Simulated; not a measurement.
Consider Ge in the diamond structure (space group Fd-3m, No. 227; a = 5.762 Å). Axes: x, y, z lie along the cube axes.

All numbers come from PBE (PAW; 420 eV plane waves; without spin-orbit coupling), earlier PAW set.

Strains are applied to the cell and any free atomic positions relax; under biaxial strain the out-of-plane vector relaxes too.

One change was made to it. Results:

| quantity | base | after |
|---|---|---|
| pressure (mean of the normal stresses, compression positive) | 0.0 GPa | -1.2 GPa |
| energy relative to the base (free energy F) | 0 meV/atom | +4.7 meV/atom |
| volume per atom | 23.92 Å³ | 24.43 Å³ |

Problem. Name the change that was made.
A. uniaxial strain ε_xx = +1.08 %
B. biaxial strain +1.70 %, plane normal [001], relaxed out of plane
C. uniaxial strain ε_xx = +0.30 %
D. uniaxial strain ε_xx = +1.66 %
E. biaxial strain −4.24 %, plane normal [110], relaxed out of plane

Solution. B, biaxial strain +1.70 %, plane normal [001], relaxed out of plane. For comparison, the energy relative to the base in the other runs: uniaxial strain ε_xx = +0.30 % gives +0.1 meV/atom; uniaxial strain ε_xx = +1.08 % gives +0.9 meV/atom; biaxial strain −4.24 %, plane normal [110], relaxed out of plane gives +40 meV/atom; uniaxial strain ε_xx = +1.66 % gives +2.1 meV/atom.

Whether these cells are dynamically stable was not tested.
